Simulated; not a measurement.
Take MoTe2 (space group P6_3/mmc, No. 194; a = 3.434 Å, c = 13.329 Å; layered, stacked along the Cartesian z axis) as the base. Axes: x lies along a and z along c of the hexagonal cell.

One thing is altered: uniaxial strain ε_xx = −2.40 %, all other strain components held at zero, atoms relaxed at fixed cell.

The values are results of PBEsol-D3(BJ) (PAW; 420 eV plane waves; scalar-relativistic without spin-orbit coupling), not measurements.

Task: Give the band edges at the high-symmetry points of the new zone, measured from its valence-band maximum.

Result: 
| point | valence edge (eV) | conduction edge (eV) |
|---|---|---|
| Γ | -0.23 | 2.82 |
| Y | 0.00 | 1.25 |
| C₀ | -0.29 | 0.39 |
| Σ₀ | -0.29 | 0.39 |
| Z | -0.24 | 2.85 |
| A₀ | -0.60 | 1.01 |
| E₀ | -0.60 | 1.01 |
| T | -0.30 | 1.31 |
| S | -0.30 | 1.18 |
| R | -0.62 | 1.28 |

The gap is 0.21 eV, indirect, Y → Σ₀–Γ (44 % along).

Spin-orbit coupling, missing from the scalar runs, can matter with Te. Whether these cells are dynamically stable was not tested. A zero or small gap of MoTe2 under uniaxial strain ε_xx = −2.40 % can be the functional's error rather than a property of the material. Labels are those of the standard path for the cell's own space group.
